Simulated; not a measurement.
Bare Nb wire along [111], 7 atoms a period

Calculation: PBE (plane waves to 420 eV, PAW). Mesh 1×1×22. No spin polarisation, so a magnetic state wasn't tested. It repeats along c; a and b span vacuum. An idealised model, cut from the bulk lattice. Symmetry and one short period hold its shape; lower forms weren't sought. Values not marked SOC lack spin–orbit coupling. Buckling under compression is shut out by symmetry and the short period.

- period along the axis (7 atoms) = 2.710 Å
- largest distance between nuclei across the axis = 5.17 Å
- energy over the bulk Nb = +1349 meV/atom
- PBE gap = none (under 0.01 eV)
- crossings of the Fermi level between Γ and the zone edge (49 points) = 9, each for both spins (ideal conductance 9 × 2e²/h)
- work function (PBE) = 3.71 eV
- axial stiffness dF/dε = 103 nN

```xyz
7
Lattice="16.5000 0.0000 0.0000 0.0000 16.0000 0.0000 0.0000 0.0000 2.7102" Properties=species:S:1:pos:R:3 pbc="T T T"
Nb     5.6640     8.0000     0.8840
Nb     6.9570     5.7606     1.8262
Nb     6.9570    10.2394     1.8262
Nb     8.2500     8.0000     0.0000
Nb     9.5430     5.7606     0.8840
Nb     9.5430    10.2394     0.8840
Nb    10.8360     8.0000     1.8263
```
